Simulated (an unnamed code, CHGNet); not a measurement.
For TaSi2 (P6₄22, No. 181), the machine-learned potential CHGNet 0.3.0 (trained on PBE and PBE+U data) gives:

```
Quantity              Result
-------------------  -------
lattice parameter a  4.810 Å
lattice parameter c  6.589 Å
```

Question: What does r²SCAN-D4 (unnamed code, plane waves, PAW) give for the same quantities?

Answer: 
- lattice constant a: 4.766 Å (drops by 0.9 %)
- lattice parameter c: 6.544 Å (drops by 0.7 %)

Changes are worked out from the printed values.

Unless a cell is named, each level is at its own relaxed cell (CHGNet 0.3.0 14.67, r²SCAN-D4 14.30 Å³/atom).

Levels without +SOC leave out spin–orbit coupling, which shifts energies and cells of such heavy elements.

The unnamed code's density-functional and Hartree–Fock values are scalar-relativistic unless marked +SOC, with PAW data made under PBE.
